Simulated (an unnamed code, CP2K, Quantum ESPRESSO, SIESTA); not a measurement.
## One structure in several programs: FeAl (P1, 2 atoms in the cell)

Self-consistent single point.

```yaml
crystal:
  lattice:
    - [2.91000, 0.00000, 0.00000]
    - [0.00000, 2.91000, 0.00000]
    - [0.00000, 0.00000, 2.91000]
  atoms:
    - { symbol: Al, position: [0.50361, 0.49765, 0.50212] }
    - { symbol: Fe, position: [0.99639, 0.00235, 0.99788] }
```

All programs got the same cell, k-point mesh and kind of occupations (in the unnamed code's words: kpoints.mp_grid.grid = 10 10 10; scf.occupations.method = fermi_dirac; scf.occupations.width = 0.1 eV); potentials, basis and cutoffs are each program's usual ones.

```tsv
code	model	pressure (GPa)	largest force (eV/Å)	k-points	cutoff
Quantum ESPRESSO	PBE, GBRV 1.5 ultrasoft (PBE) pseudopotentials	-6.67	0.197	504	50 Ry
unnamed code	PBE, PAW files	-6.74	0.195	504	420 eV
SIESTA	GGA PBE, numerical atomic orbitals DZP, PseudoDojo PBE standard norm-conserving potentials (rewritten from UPF to PSML)	-8.21	0.204	560	grid 300 Ry
CP2K	PBE, GPW, DZVP-MOLOPT-SR-GTH basis, GTH-PBE potentials (GTH_POTENTIALS)	-7.21	0.197	504	grid 600 Ry
```

The spread over the programs that give each value: pressure within 1.54 GPa; largest force within 0.009 eV/Å. This close match hides a numerical error in CP2K's forces: those on the two atoms should cancel, but their x components are -0.148 eV/Å on Al and 0.129 eV/Å on Fe.

The starting cell has typed, rounded lattice constants, without a prior relaxation at this level. Its atoms were displaced at random from the sites of space group no. 221. Spin polarisation is off in all the programs, though PBE's ground state for ordered FeAl is ferromagnetic, so the values are those of the non-magnetic state. In the base run, with a pressure of about -7 GPa the cell is away from its equilibrium volume at this level.

### Question
Why do the programs differ, and what cannot be compared?

### Answer
Differences of this kind can come from the potentials, where these differ, and from what each basis and cutoff leave unconverged. The zero of total energies and Fermi levels follows the potentials and each program's conventions, so they are not compared here. SIESTA and CP2K use small atom-centred bases, whose incompleteness enters pressures, forces and empty levels differently from a plane-wave cutoff. The unnamed code's pressure is given at a fixed set of plane waves, as the other plane-wave codes print theirs; with its correction for the finite basis it is -6.64 GPa. The programs reduce the same mesh by symmetry to different extents, which changes the work and not the result. In the pressure, SIESTA (by 1.51) lies more than 1 GPa from the median of the plane-wave programs.

Left out of this page: ABINIT (with a known weakness of the program); GPAW (unsound by tests on forces, stress, charge or solver warnings); Elk and FLEUR (not drawn, or without a comparable value).

The unnamed code is a program for electronic structure.

Keys are those of the unnamed code.
